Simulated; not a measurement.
# A computed series for KMgF3: response to strain

Consider KMgF₃ in the cubic perovskite structure (space group Pm-3m, No. 221; a = 3.991 Å). Axes: x, y, z lie along the cube axes.

Strains are applied to the cell and any free atomic positions relax; under biaxial strain the out-of-plane vector relaxes too.

The values are results of an electronic-structure code, PBEsol, PAW, cutoff 420 eV, no spin-orbit coupling, not measurements.

Notes on the quantities. energy relative to the base: free energy F.

| change | band gap | energy relative to the base | volume per atom |
|---|---|---|---|
| base | 7.12 eV | 0 meV/atom | 12.72 Å³ |
| biaxial strain +1.20 %, plane normal [001], relaxed out of plane | 6.99 eV | +1.7 meV/atom | 12.94 Å³ |
| biaxial strain +1.80 %, plane normal [001], relaxed out of plane | 6.92 eV | +3.8 meV/atom | 13.05 Å³ |
| biaxial strain +2.40 %, plane normal [001], relaxed out of plane | 6.86 eV | +6.5 meV/atom | 13.17 Å³ |
| biaxial strain +3.00 %, plane normal [001], relaxed out of plane | 6.80 eV | +10 meV/atom | 13.28 Å³ |

Whether these cells are dynamically stable was not tested.
